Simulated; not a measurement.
An input for TaSe2 alone, frozen as in the stack (TaSe2 trigonal-prismatic (1H)):

Input:
```yaml
crystal:
  lattice:
    - [3.437426126, 0.0, 0.0]
    - [-1.718713063, 2.976898349, 0.0]
    - [0.0, 0.0, 27.82]
  atoms:
    - { symbol: Se, position: [0.666666667, 0.333333333, 0.325393699] }
    - { symbol: Ta, position: [0.333333333, 0.666666667, 0.385937186] }
    - { symbol: Se, position: [0.666666667, 0.333333333, 0.446074106] }
  symmetry: { detect: true }
basis:
  ecutwfc: 420
  ecutrho_ratio: 4
  xc_grid: 2
kpoints:
  mp_grid: { grid: [15, 15, 1] }
hamiltonian:
  xc: pbe
  dispersion: d3bj
  pseudopotentials: { kind: paw }
scf:
  n_extra_bands: 15
  occupations: { method: fermi_dirac, width: 0.05 }
output:
  forces: true
  eigenvalues: true
efield:
  axis: 3
  dipole_correction: true
```

Computed with PBE+D3(BJ) (plane waves to 420 eV, PAW). Scalar-relativistic, without spin–orbit coupling; the runs are not spin-polarised. Its k-point mesh 15×15×1, Fermi–Dirac width 0.05 eV. A dipole correction is on.

Question: What does the end of the output print (band table and long remarks left out, numbers rounded to eight decimals)?

Answer: 
```
SCF converged after 10 iterations
an eigenvalue changed by more than its tolerance at an iteration that met the thresholds in force, so the SCF went on 2 times, its first undamped step at …
Free energy (F): -20873.804861 eV
Harris-Foulkes:  -20873.804861 eV  (|F-HF|=2.59e-8)
Internal energy: -20873.783392 eV  (E = F + TS)
E sigma→0 (E₀):  -20873.794126 eV
Entropy (-TS):   -0.021468 eV (-7.156 meV/atom)
Fermi energy:    -1.532739 eV
Dipole field:    D = 0.000613 V/Å  (p = 0.000965 e·Å, saw-weighted, corrected)
Work function:   Φ+ = 5.3415 eV   Φ− = 5.3585 eV
Levels:          The Fermi level and band energies are counted from a zero that moves with the ramp; work functions are not
--- Per-component energies (eV) ---
  E_band       = -1440.951562
  E_kinetic    = 603.815452
  E_local      = -60272.587925  (includes V_loc(G=0)·N_el)
  E_nonlocal   = -1177.441594
  E_hartree    = 29740.648194
  E_xc         = -427.566737
  E_vxc        = -401.284285  (∫ρ·V_xc dr)
  E_paw        = -12218.961354  (= ΣΔE_a)
  E_vpaw       = 325.248820  (= ΣTr[D̂ρ^β])
  E_aug_tail   = -0.000995  (compensation charges beyond the density's cutoff)
  E_efield     = 0.000000  (sawtooth field / dipole correction)
  E_vefield    = -0.000044  (∫n·V_field dr)
  E_ewald      = 22879.256225
  E_disp       = -0.944658  (pairwise vdW)
  E_smearing   = -0.021468  (= −TS)
  E_closure    = 0.000000  (closes the sum)
  Σ components = -20873.804861   (vs F -20873.804861, Δ=0.00e0)
--- Forces (eV/Å), atoms counted from 1 ---
  atom   1  Se     0.00000000     0.00000000     0.03403315
  atom   2  Ta     0.00000000     0.00000000    -0.11720977
  atom   3  Se     0.00000000     0.00000000     0.08320733
  max |Σ_I F_I| component: 3.07e-5 eV/Å
```

Cost: about 40 core-seconds (a rough figure).
